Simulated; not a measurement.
ZrS3 (P2₁/m, No. 11, 8 atoms in the cell; start mp-9921), treated with r²SCAN (PAW).

Numerical settings: plane-wave cutoff 560 eV, 8×10×4 k mesh (along the axes of the cell as run), Fermi–Dirac smearing 0.01 eV, scalar-relativistic PAW data made under PBE.

Cell (relaxed at this level):

ZrS3 is taken in the monoclinic space group P2₁/m (No. 11), Pearson symbol mP8. Lattice parameters: a = 5.1855 Å, b = 3.6496 Å, c = 9.2441 Å, α = 90.00°, β = 97.43°, γ = 90.00°. Zr on 2e is surrounded by 8 S at 2.610–2.744 Å. S1 on 2e is surrounded by 1 S at 2.067 Å and 2 Zr at 2.620 Å (trigonal pyramidal). S2 on 2e has 2 Zr at 2.610 Å and 2 Zr at 2.744 Å. S3 on 2e is surrounded by 1 S at 2.067 Å and 2 Zr at 2.619 Å (trigonal pyramidal). (Neighbours: up to the widest gap in distance over summed covalent radii, below 1.35, at either atom; cation-cation and far metal-metal contacts left out.)

### Question
Predict the band gap and direct gap at Γ.

### Answer

* **band gap**: 1.50 eV (on the SCF k mesh)
* **direct gap at Γ**: 1.59 eV

Note: the relaxation could not lower the start's symmetry, so the cell can be a saddle point above a distorted one; the cell has widely spaced layers and the level no dispersion term, so their spacing and the moduli can rest on weak binding.

Spin–orbit coupling is not included.

The computed numbers hold no vibrational or temperature effects.

Computing time: about 7 core-minutes (a rough figure).

A start named mp-… is a Materials Project structure, which need not be a measured phase.

The program is an electronic-structure code.
